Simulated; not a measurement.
## ZnGeP2, pressure series

The reference is ZnGeP2 in the chalcopyrite structure (space group I-42d, No. 122).

```xyz
8
Lattice="-2.7121 2.7121 5.3548 2.7121 -2.7121 5.3548 2.7121 2.7121 -5.3548" Properties=species:S:1:pos:R:3 pbc="T T T"
Zn     0.0000     2.7121     2.6774
Zn     0.0000     0.0000     0.0000
Ge     2.7121     0.0000     2.6774
Ge     0.0000     0.0000     5.3548
P      1.3560     1.3649    -1.3387
P      1.3560     1.3472     4.0161
P      4.0593     1.3560     1.3387
P     -1.3472     1.3560     6.6935
```

Cell and atoms are relaxed at each pressure.

All numbers come from DFT with PBEsol, PAW potentials and a 420 eV plane-wave cutoff, without spin-orbit coupling, earlier PAW set.

```json
[
 {"case": "base", "band gap": "1.07 eV", "hole mass": "0.096 mₑ along c, 0.33 mₑ across (at Γ)", "shortest interatomic distance": "2.334 Å"},
 {"case": "pressure −1 GPa", "band gap": "1.09 eV", "hole mass": "0.091 mₑ along c, 0.34 mₑ across (at Γ)", "shortest interatomic distance": "2.342 Å"},
 {"case": "pressure 0.9 GPa", "band gap": "1.05 eV", "hole mass": "0.100 mₑ along c, 0.33 mₑ across (at Γ)", "shortest interatomic distance": "2.326 Å"},
 {"case": "pressure 2.1 GPa", "band gap": "1.03 eV", "hole mass": "0.10 mₑ along c, 0.32 mₑ across (at Γ)", "shortest interatomic distance": "2.317 Å"},
 {"case": "pressure 4.5 GPa", "band gap": "0.99 eV", "hole mass": "0.11 mₑ along c, 0.31 mₑ across (at Γ)", "shortest interatomic distance": "2.300 Å"},
 {"case": "pressure 9 GPa", "band gap": "0.92 eV", "hole mass": "0.13 mₑ along c, 0.29 mₑ across (at Γ)", "shortest interatomic distance": "2.270 Å"},
 {"case": "pressure 15 GPa", "band gap": "0.83 eV", "hole mass": "0.14 mₑ along c, 0.27 mₑ across (at Γ)", "shortest interatomic distance": "2.233 Å"},
 {"case": "pressure 22.5 GPa", "band gap": "0.72 eV", "hole mass": "0.16 mₑ along c, 0.25 mₑ across (at Γ)", "shortest interatomic distance": "2.196 Å"},
 {"case": "pressure 30 GPa", "band gap": "0.63 eV", "hole mass": "0.17 mₑ along c, 0.24 mₑ across (at Γ)", "shortest interatomic distance": "2.165 Å"}
]
```

Load acts through the strain it causes; cell and atoms are relaxed under it. Effective masses come from finite differences of ±0.01 Å⁻¹. Stability against distortions was not tested. No other phases were tried under pressure.
